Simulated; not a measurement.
We look at the energy of configuration A over configuration B. The value is E(A) − E(B).

Cell A: a stack of composition C18H2Cu36O built on Cu (fcc, Fm-3m) (111), with 36 atoms on that crystal's sites, 57 atoms, hexagonal cell of 7.56 Å (49.5 Å²), symmetry Cm within 0.02 Å, 11.2 Å thick under 17 Å of vacuum, in-plane vectors held at the crystal's, which may strain the added film; planes from bottom to top: C18 | H2O | Cu9 × 4, its two faces unlike (dipole correction applied); spin state with PBE: run without spin, k-point mesh 6×6×1.
```
Cu36C18H2O
1.0
    7.55926     0.00000     0.00000
    3.77963     6.54651     0.00000
    0.00000     0.00000    27.75025
Cu C O H
36 18 1 2
Cartesian
  5.04226   1.45319  19.53167
  6.30216   6.54405  17.47736
  3.78417   5.09040  15.43286
  8.82541   3.63333  13.32952
  7.56151   1.45223  19.54319
  5.04176  -0.00748  17.47536
  6.30123   5.09066  15.42875
  3.79898   3.63737  13.37489
  2.52339   1.45245  19.54211
  7.56270  -0.00199  17.47819
  8.82133   5.08246  15.41434
  6.28357   3.63448  13.37805
  6.30104   3.63497  19.54435
  3.77738   2.18347  17.47286
  1.26330   0.72412  15.43286
 10.09457   5.83308  13.38403
  8.82230   3.63512  19.54814
  6.30699   2.18396  17.47536
  3.78490   0.72807  15.43838
  5.04170   5.81785  13.34613
  3.78347   3.63496  19.54211
  8.82189   2.18196  17.47729
  6.29864   0.72782  15.44349
  7.55349   5.83405  13.37805
  7.56180   5.81868  19.54435
  5.04302   4.36317  17.47736
  2.51516   2.91221  15.41333
  7.55495   1.43432  13.38403
 10.08234   5.81844  19.54319
  7.56288   4.36225  17.47800
  5.04155   2.90466  15.43838
  2.52907   1.43781  13.37489
  5.04237   5.81746  19.54314
 10.08057   4.36206  17.47729
  7.56839   2.91229  15.41434
  5.04288   1.45283  13.35849
  2.49004   4.38198   8.38997
  3.75090   3.65387   8.40794
  1.22974   2.19909   8.38997
  2.49073   1.47120   8.40794
 -0.02980   0.01721   8.41671
  5.00961   5.83638   8.41502
  5.01021   4.38185   8.41388
  6.26938   3.65469   8.40345
  3.75055   2.19896   8.41284
  5.00965   1.47202   8.41892
  2.48994   0.01662   8.41388
  7.52889   5.83623   8.40345
  7.52807   4.38235   8.38236
  8.78741   3.65527   8.36524
  6.26871   2.19991   8.41263
  7.52806   1.47164   8.40925
  5.00881   0.01770   8.41263
 10.04881   5.83771   8.40925
  8.72008   3.69414  11.21792
  9.47515   4.15448  10.80416
  8.69894   2.81006  10.80416
```

Cell B: a stack of composition C18H2Cu36O built on Cu (fcc, Fm-3m) (111), with 36 atoms on that crystal's sites, 57 atoms, hexagonal cell of 7.56 Å (49.5 Å²), symmetry Cm within 0.02 Å, 12.4 Å thick under 17 Å of vacuum, in-plane vectors held at the crystal's, which may strain the added film; planes from bottom to top: H2O | C18 | Cu9 × 4, its two faces unlike (dipole correction applied), in three parts (water, carbon sheet, copper) with no bond between them, 3.1 Å apart at the widest; spin state with PBE: run without spin, k-point mesh 6×6×1.
```
Cu36C18H2O
1.0
    7.55926     0.00000     0.00000
    3.77963     6.54651     0.00000
    0.00000     0.00000    28.98541
Cu C O H
36 18 1 2
Direct
  0.54910   0.22545   0.72326
  0.32681   0.00327   0.65195
  0.10448   0.78107   0.58136
  0.88196   0.55902   0.51057
  0.88242   0.22545   0.72326
  0.66013   0.00326   0.65194
  0.43780   0.78110   0.58138
  0.21533   0.55903   0.51054
  0.21576   0.22545   0.72327
  0.99349   0.00326   0.65194
  0.77114   0.78109   0.58137
  0.54863   0.55902   0.51060
  0.54910   0.55879   0.72326
  0.32680   0.33660   0.65195
  0.10448   0.11445   0.58136
  0.88197   0.89238   0.51060
  0.88242   0.55879   0.72326
  0.66013   0.33661   0.65194
  0.43777   0.11446   0.58136
  0.21532   0.89234   0.51059
  0.21576   0.55879   0.72327
  0.99348   0.33660   0.65194
  0.77111   0.11444   0.58138
  0.54863   0.89235   0.51060
  0.54910   0.89212   0.72326
  0.32681   0.66992   0.65195
  0.10448   0.44776   0.58134
  0.88197   0.22565   0.51060
  0.88242   0.89212   0.72326
  0.66015   0.66993   0.65195
  0.43777   0.44777   0.58136
  0.21533   0.22564   0.51054
  0.21575   0.89212   0.72326
  0.99348   0.66991   0.65194
  0.77114   0.44777   0.58137
  0.54868   0.22566   0.51057
  0.98823   0.67257   0.40517
  0.21044   0.56139   0.40526
  0.98823   0.33920   0.40517
  0.21044   0.22817   0.40526
  0.98820   0.00590   0.40507
  0.21039   0.89481   0.40515
  0.32145   0.67253   0.40512
  0.54366   0.56145   0.40515
  0.32145   0.33928   0.40521
  0.54358   0.22821   0.40517
  0.32145   0.00602   0.40512
  0.54366   0.89488   0.40515
  0.65479   0.67261   0.40511
  0.87701   0.56150   0.40523
  0.65472   0.33929   0.40509
  0.87704   0.22816   0.40514
  0.65472   0.00599   0.40509
  0.87704   0.89480   0.40514
  0.09780   0.45110   0.29401
  0.01064   0.59566   0.30031
  0.01064   0.39370   0.30031
```

All numbers come from an electronic-structure code, plane waves with PAW, the program's default PAW set, cutoff 420 eV, 500 eV for r2SCAN. The structures are at rest with PBE+D3(BJ), within the held lattices; other levels are single points on them. Neutral cells; Fermi-Dirac smearing of at most 0.10 eV in the solids, energies taken to zero width. The lattices are those relaxed with PBE+D3(BJ) or held as stated, so at other levels the solids can be strained, which adds to the spread. Larger cells are relaxed from a start prepared with the learned potential CHGNet, on a coarser mesh till forces fall under 0.03 eV/Å, which some starts already meet. A dispersion term (D3(BJ), or D4 for r2SCAN) was computed beside these levels and is taken off wherever the name lacks it. The PAW files were made for PBE and serve at the other functionals too. Space groups of crystals are read within 0.01 Å. Static lattices, no vibrational contributions. Cells are local rest points, mostly with their start's symmetry. No Hubbard U is applied. No correction for cell size. Cell A has symmetry Cm within 0.02 Å and got no random move, so less symmetric positions, which may lie lower, weren't tried. Cell B has symmetry Cm within 0.02 Å and got no random move, so less symmetric positions, which may lie lower, weren't tried.

Problem. What value does r2SCAN give?

Solution. 0.01 eV for A less B, too close to call.

Problem. List the value at the remaining levels and say how far they part.

Solution. 
| Level | value (eV) | less r2SCAN |
|---|---|---|
| PBE | -0.42 | -0.43 |
| PBE+D3(BJ) | 0.87 | 0.86 |
| r2SCAN+D4 | 0.52 | 0.51 |

The levels shown span 1.29 eV, from PBE (-0.42) to PBE+D3(BJ) (0.87). They disagree on the sign.
